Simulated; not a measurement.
SiF4 (I-43m, No. 217, 5 atoms in the cell), treated with r²SCAN+rVV10 (PAW).

Run with plane-wave cutoff 560 eV, 10×10×10 k mesh, Fermi–Dirac smearing 0.01 eV, scalar-relativistic PAW data made under PBE.

Cell (relaxed at this level):

```cif
data_F8Si2
_chemical_formula_sum 'Si2 F8'
_space_group_name_H-M_alt 'I-43m'
_space_group_IT_number 217
_space_group_name_Hall 'I -4 2 3'
_cell_length_a 5.24235
_cell_length_b 5.24235
_cell_length_c 5.24235
_cell_angle_alpha 90.000
_cell_angle_beta 90.000
_cell_angle_gamma 90.000
loop_
_atom_site_label
_atom_site_type_symbol
_atom_site_symmetry_multiplicity
_atom_site_Wyckoff_symbol
_atom_site_fract_x
_atom_site_fract_y
_atom_site_fract_z
_atom_site_occupancy
Si1 Si 2 a 0.00000 0.00000 0.00000 1
F1 F 8 c 0.32805 0.32805 0.32805 1
```
(The calculation used a cell of 5 atoms; values per cell refer to that cell.)

Task: Estimate the bulk modulus, band gap and smallest direct gap on the k points sampled that the calculation returns.

Result: 
* **bulk modulus**: 12.0 GPa
* **band gap**: 8.80 eV (indirect)
* **smallest direct gap on the k points sampled**: 9.60 eV

Note: the relaxation could not lower the start's symmetry, so the cell can be a saddle point above a distorted one.

The computed numbers hold no vibrational or temperature effects.

Computing time: about 5 core-minutes (a rough figure).

The program is a first-principles code.
